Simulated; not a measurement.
The reference is Cu3N (space group Pm-3m, No. 221).

```yaml
crystal:
  lattice:
    - [3.78721, 0.00000, 0.00000]
    - [0.00000, 3.78721, 0.00000]
    - [0.00000, 0.00000, 3.78721]
  atoms:
    - { symbol: N, position: [0.00000, 0.00000, 0.00000] }
    - { symbol: Cu, position: [0.50000, 0.00000, 0.00000] }
    - { symbol: Cu, position: [0.00000, 0.00000, 0.50000] }
    - { symbol: Cu, position: [0.00000, 0.50000, 0.00000] }
```

Cartesian axes are those of the cell as printed.

Computed with plane-wave PAW DFT at the r2SCAN level (unnamed code 500 eV), no SOC.

Before the change:

```
Property            Value
---------------  --------
Volume per atom  13.58 Å³
```

Perturbation: compressive biaxial strain of 0.62 % in the plane normal to [111], as in epitaxy on a mismatched substrate; the out-of-plane cell vector and the atoms relax.

**Question.** What does the calculation give for the energy relative to the base after the change?

**Answer.** The energy goes up by 0.3 meV/atom.

**Question.** What does the calculation give for the volume per atom after the change?

**Answer.** The volume per atom decreases by 0.04 Å³, from 13.58 Å³ to 13.54 Å³.

Whether these cells are dynamically stable was not tested. The final runs are not spin-polarised.
